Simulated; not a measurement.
Reference: HfNi2 (Fd-3m), PBEsol, DFPT electron-phonon coupling, linearised Boltzmann equation (plane waves, PAW, scalar-relativistic); geometry: relaxed with this functional, without spin-orbit coupling.

```
HfNi2
1.0
    0.00000     3.41672     3.41672
    3.41672     0.00000     3.41672
    3.41672     3.41672     0.00000
Hf Ni
2 4
Direct
  0.50000   0.50000   0.50000
  0.75000   0.75000   0.75000
  0.12500   0.12500   0.12500
  0.62500   0.12500   0.12500
  0.12500   0.12500   0.62500
  0.12500   0.62500   0.12500
```

The resistivity at 300 K is 66 μΩ·cm.

Replace Ni by W on the same sites and relax. What happens?

HfW2 (Fd-3m): volume per atom 13.3 to 17.9 Å³; resistivity at 300 K falls (66 μΩ·cm to 11.0 μΩ·cm).

Replace Hf by Y on the same sites and relax. What happens?

YNi$_{2}$ (Fd-3m): volume per atom 13.3 to 14.7 Å³; resistivity at 300 K falls (66 μΩ·cm to 23 μΩ·cm).

Moves up to 5 % count as about the same. Metals; harmonic phonons alone scatter; means over directions. Halving the electron mesh moves these values by up to 2 %; q meshes are mostly untested. Some of the runs warned that the eigensolver left states short of its tolerance. Spin-orbit coupling is left out.

Formula and space group known from diffraction (Crystallography Open Database), not checked to be the room-temperature form: HfNi2 (Fd-3m), HfW2 (Fd-3m), YNi2 (Fd-3m). Treated as nonmagnetic (a ferromagnetic start lost its moment, other orders weren't tried): HfNi2 (Fd-3m), YNi2 (Fd-3m). The missing spin-orbit coupling matters most for HfNi2 (Fd-3m), HfW2 (Fd-3m).
